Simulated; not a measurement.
Short convergence ladders for PdIn (P4mm, 2 atoms in the cell)

```
PdIn
1.0
    3.25975     0.00000     0.00000
    0.00000     3.25975     0.00000
    0.00000     0.00000     3.25975
In Pd
1 1
Direct
  0.50000   0.50000   0.51534
  0.00000   0.00000   0.00000
```

Base method: PBE (plane waves, PAW).

Base settings: basis.ecutwfc = 420 eV; kpoints.mp_grid.grid = 10 10 10; hamiltonian.xc = pbe; hamiltonian.pseudopotentials = {kind: paw} (the program's default PAW files); scf.occupations.method = gaussian; scf.occupations.width = 0.1 eV.

The count of work is k-points × plane waves × bands × iterations; it is no time. 

**The k-point mesh at a smearing width of 0.02 eV**

In this ladder: scf.occupations.width = 0.02 eV.

Only quantities that move along the ladder and can be compared are tabulated.

```tsv
kpoints.mp_grid.grid	free energy less the last step's (meV/atom)	pressure (GPa)	largest difference of a force vector from the last step's (eV/Å)	count of work / last
4 4 4	8.18	5.48	0.016	0.015
5 5 5	3.35	6.09	0.000	0.015
6 6 6	14.49	5.62	0.002	0.034
8 8 8	2.22	5.34	0.001	0.063
9 9 9	5.15	5.35	0.001	0.063
11 11 11	-1.20	5.24	0.000	0.11
13 13 13	1.08	5.29	0.000	0.17
20 20 20	-0.16	5.25	0.001	0.61
24 24 24	0.00	5.29	0.000	1.0
```

Coarsest kpoints.mp_grid.grid that holds the forces within 0.005 eV/Å of the last step, with all finer ones: 5 5 5, at 0.015 of the last step's count of work; the step before is off by 0.016 eV/Å.

Coarsest kpoints.mp_grid.grid that holds the free energy within 2 meV/atom of the last step, with all finer ones: 11 11 11, at 0.11 of the last step's count of work; the step before is off by 5.2 meV/atom.

Coarsest kpoints.mp_grid.grid that holds the pressure within 0.1 GPa of the last step, with all finer ones: 8 8 8, at 0.063 of the last step's count of work; the step before is off by 0.33 GPa.

**The width of Fermi-Dirac smearing**

In this ladder: kpoints.mp_grid.grid = 16 16 16; scf.occupations.method = fermi_dirac.

Narrow widths need finer meshes than wide ones, so the last steps can hold mesh noise.

Only quantities that move along the ladder and can be compared are tabulated; pressure and forces are left out, as mesh noise rules them at narrow widths.

```tsv
scf.occupations.width	free energy less the last step's (meV/atom)	energy extrapolated to zero width less the last step's (meV/atom)
1 eV	-668.76	94.75
0.5 eV	-142.66	7.79
0.3 eV	-49.26	0.34
0.2 eV	-21.02	0.21
0.1 eV	-4.14	0.10
0.05 eV	0.00	0.00
```

Widest scf.occupations.width that holds the free energy within 5 meV/atom: not settled: the last two steps still differ by 4.1 meV/atom, over half the tolerance, so the ladder does not show it.

Widest scf.occupations.width that holds the energy extrapolated to zero width within 0.5 meV/atom of the last step, with all finer ones: 0.3 eV; the step before is off by 7.8 meV/atom.

The extrapolation to zero width removes most of the smearing's effect on the energy.

**The width of cold smearing**

In this ladder: kpoints.mp_grid.grid = 16 16 16; scf.occupations.method = cold.

Narrow widths need finer meshes than wide ones, so the last steps can hold mesh noise.

Only quantities that move along the ladder and can be compared are tabulated; pressure and forces are left out, as mesh noise rules them at narrow widths.

```tsv
scf.occupations.width	free energy less the last step's (meV/atom)
1 eV	14.68
0.5 eV	2.50
0.3 eV	0.52
0.2 eV	0.25
0.1 eV	0.06
0.05 eV	0.00
```

Widest scf.occupations.width that holds the free energy within 5 meV/atom of the last step, with all finer ones: 0.5 eV; the step before is off by 15 meV/atom.

On the base run: the starting cell has typed, rounded lattice constants, without a prior relaxation at this level. Its lattice was rescaled by up to half a per cent. One atom was moved a little off its site on purpose. Spin polarisation is off. In the base run, with a pressure of about 6 GPa the cell is away from its equilibrium volume at this level. The program's pressure includes its estimate of the finite-basis (Pulay) stress.

Left out of this page: 4 runs of the series outside the window shown, repeating another row's setting, or not comparable.

Keys are those of the program.
